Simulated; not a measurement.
For a hypothetical stacking of layered BN, with N directly over N and B over ring centres, not B over N as in ordinary h-BN (P6₃/mmc, No. 194, 4 atoms in the cell; start mp-7991), PBE-D3(BJ) (plane waves, PAW) gives:

lattice parameter a: 2.506 Å
lattice parameter c: 7.098 Å

Question: What does r²SCAN (plane waves, PAW) give for the same quantities?

Answer: 
- lattice constant a: 2.500 Å (falls by 0.2 %)
- lattice parameter c: 7.432 Å (rises by 4.7 %)

Changes are worked out from the printed values.

Unless a cell is named, each level is at its own relaxed cell (PBE-D3(BJ) 9.65, r²SCAN 10.06 Å³/atom).

Caveats: the relaxation could not lower the start's symmetry, so the cell can be a saddle point above a distorted one (PBE-D3(BJ), r²SCAN). The program's density-functional and Hartree–Fock values are scalar-relativistic unless marked +SOC, with PAW data made under PBE.

A start named mp-… is a Materials Project structure, which need not be a measured phase.
